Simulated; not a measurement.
DFT, LDA, plane waves, the program's default PAW files, spin-polarised: K2LiCuF6 (from the phase in space group 225, mp-1207213) (LiF6K2Cu), 10 atoms, spin-polarised from a ferromagnetic start (1 μB on Cu). Basis and mesh were picked for this test and aren't claimed converged.

```
Property                                                          Result
---------------------------------------  -------------------------------
cell                                     5.73, 5.73, 5.73 Å; 60, 60, 60°
task                                                        single point
k mesh                                                             4×4×4
hamiltonian.xc                                                       lda
kind of files                                                        paw
scf.occupations.method                                       fermi_dirac
scf.occupations.width                                            0.05 eV
output.forces                                                       true
magnetization.spin_polarized                                        true
binding of workers (--pin)                                           off
k-point pools (--kpoint-pools)                                         1
memory maximum (--max-ram)                                          8GiB
accuracy                                                medium (default)
basis.precision                                           auto (default)
basis.xc_grid                                                1 (default)
scf.eigensolver.kind                                      auto (default)
scf.mixing.algorithm                                      auto (default)
scf.mixing.preconditioner                                 auto (default)
scf.convergence.dr2_threshold                            1e-07 (default)
scf.lower_state_search                                   light (default)
k-points after symmetry (for each spin)                                8
bands at the start                                                    52
electrons                                                             82
plane waves at Γ                                                    2637
cutoff (eV)                                                          420
FFT grid                                                        40×40×40
symmetry operations                                                   48
```

One run each. The counts of a restarted run leave out the earlier run.

All on 4 threads. Base settings, kept where nothing else is said: earlier_run = none (default) (scf.initial_density.chi_scale, scf.initial_density.normalization, checkpoint.read, checkpoint.density_extrapolation, kpoints.initial_grid not set). The settings tried:
- checkpoint.read = first.ck, earlier_run = first_atom_moved_ang=0.03 orbitals_saved=true, checkpoint.density_extrapolation = none
- checkpoint.read = first.ck, earlier_run = first_atom_moved_ang=0 orbitals_saved=false scf.convergence.dr2_threshold=0.001
- checkpoint.read = first.ck, earlier_run = first_atom_moved_ang=0.1 orbitals_saved=false
- checkpoint.read = first.ck, earlier_run = first_atom_moved_ang=0.1 orbitals_saved=false, checkpoint.density_extrapolation = none
- checkpoint.read = first.ck, earlier_run = first_atom_moved_ang=0 orbitals_saved=false hamiltonian.xc=pbe
- checkpoint.read = first.ck, earlier_run = first_atom_moved_ang=0.1 orbitals_saved=false, checkpoint.density_extrapolation = follow_atoms
- checkpoint.read = first.ck, earlier_run = first_atom_moved_ang=0.03 orbitals_saved=false
- the base settings
- checkpoint.read = first.ck, earlier_run = first_atom_moved_ang=0 orbitals_saved=false kpoints.mp_grid.grid=2×2×2
- scf.initial_density.chi_scale = 0.1
- checkpoint.read = first.ck, earlier_run = first_atom_moved_ang=0 orbitals_saved=true scf.convergence.dr2_threshold=0.001
- checkpoint.read = first.ck, earlier_run = first_atom_moved_ang=0.3 orbitals_saved=false
- scf.initial_density.chi_scale = 0, scf.initial_density.normalization = cell
- kpoints.initial_grid = auto

Problem. Predict which of these converge in the fewest SCF iterations.

Solution. Fewest SCF iterations, with those close behind: checkpoint.read = first.ck, earlier_run = first_atom_moved_ang=0.03 orbitals_saved=false (3); checkpoint.read = first.ck, earlier_run = first_atom_moved_ang=0.1 orbitals_saved=false (6); checkpoint.read = first.ck, earlier_run = first_atom_moved_ang=0.03 orbitals_saved=true, checkpoint.density_extrapolation = none (6); checkpoint.read = first.ck, earlier_run = first_atom_moved_ang=0.1 orbitals_saved=false, checkpoint.density_extrapolation = follow_atoms (6); checkpoint.read = first.ck, earlier_run = first_atom_moved_ang=0 orbitals_saved=false kpoints.mp_grid.grid=2×2×2 (6). Most among those that reach the base run's result: kpoints.initial_grid = auto (20); scf.initial_density.chi_scale = 0, scf.initial_density.normalization = cell (18). All converged. In the base run the program took: scf.mixing.algorithm MSR1, scf.eigensolver.kind band_cg, --slots 4.

| setting | SCF iterations | applications of H to a band | end |
|---|---|---|---|
| checkpoint.read = first.ck, earlier_run = first_atom_moved_ang=0.03 orbitals_saved=false | 3 | 9703 | converged, no check of stability |
| checkpoint.read = first.ck, earlier_run = first_atom_moved_ang=0.1 orbitals_saved=false | 6 | 12636 | converged |
| checkpoint.read = first.ck, earlier_run = first_atom_moved_ang=0.03 orbitals_saved=true, checkpoint.density_extrapolation = none | 6 | 8926 | converged |
| checkpoint.read = first.ck, earlier_run = first_atom_moved_ang=0.1 orbitals_saved=false, checkpoint.density_extrapolation = follow_atoms | 6 | 12630 | converged |
| checkpoint.read = first.ck, earlier_run = first_atom_moved_ang=0 orbitals_saved=false kpoints.mp_grid.grid=2×2×2 | 6 | 13168 | converged |
| checkpoint.read = first.ck, earlier_run = first_atom_moved_ang=0 orbitals_saved=false scf.convergence.dr2_threshold=0.001 | 7 | 14550 | converged |
| checkpoint.read = first.ck, earlier_run = first_atom_moved_ang=0 orbitals_saved=true scf.convergence.dr2_threshold=0.001 | 7 | 11263 | converged |
| checkpoint.read = first.ck, earlier_run = first_atom_moved_ang=0.3 orbitals_saved=false | 8 | 16252 | converged |
| checkpoint.read = first.ck, earlier_run = first_atom_moved_ang=0.1 orbitals_saved=false, checkpoint.density_extrapolation = none | 8 | 14565 | converged |
| checkpoint.read = first.ck, earlier_run = first_atom_moved_ang=0 orbitals_saved=false hamiltonian.xc=pbe | 8 | 15222 | converged |
| the base settings | 14 | 23140 | converged |
| scf.initial_density.chi_scale = 0.1 | 14 | 23140 | converged |
| scf.initial_density.chi_scale = 0, scf.initial_density.normalization = cell | 18 | 28902 | converged |
| kpoints.initial_grid = auto | 20 | 21083 | converged |

Keys are those of the program.
